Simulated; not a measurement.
The parent structure is LiF in the rock salt structure (space group Fm-3m, No. 225; a = 4.0679 Å). Axes: x, y, z lie along the cube axes.

(Cell as relaxed with PBE.)

Levels (PAW): PBE (420 eV, no spin-orbit coupling); r2SCAN (500 eV, scalar-relativistic without spin-orbit coupling).

Each level relaxes its own structure.

```tsv
base	PBE	r2SCAN
volume per atom	8.41 Å³	7.94 Å³
lattice parameter a	4.068 Å	3.990 Å
band gap	8.83 eV	10.33 eV
```

The change: biaxial strain +0.40 %, plane normal [001], relaxed out of plane (Cartesian); in-plane vectors clamped, the third vector and the atoms free.

```json
[
 {"quantity": "shortest interatomic distance", "PBE": "2.027 Å", "r2SCAN": "[?]"},
 {"quantity": "shift of the gap caused by the change", "PBE": "-0.04 eV", "r2SCAN": "[?]"},
 {"quantity": "electron mass", "PBE": "0.86 mₑ (at Γ)", "r2SCAN": "[?]"},
 {"quantity": "mean in-plane stress (compression positive)", "PBE": "-0.4 GPa", "r2SCAN": "[?]"}
]
```

Problem. Predict the r2SCAN column.

Solution. 
- shortest interatomic distance, r2SCAN: 1.990 Å
- shift of the gap caused by the change, r2SCAN: -0.06 eV
- electron mass, r2SCAN: 0.88 mₑ (at Γ)
- mean in-plane stress (compression positive), r2SCAN: -0.6 GPa

PBE's shortest interatomic distance lies 0.037 Å above r2SCAN's (1.9 %); PBE's in-plane stress lies 0.2 GPa above r2SCAN's. Neither level is exact; r2SCAN is the comparison here, not a measurement.

Effective masses come from finite differences of ±0.01 Å⁻¹. No phonon test of stability was made.
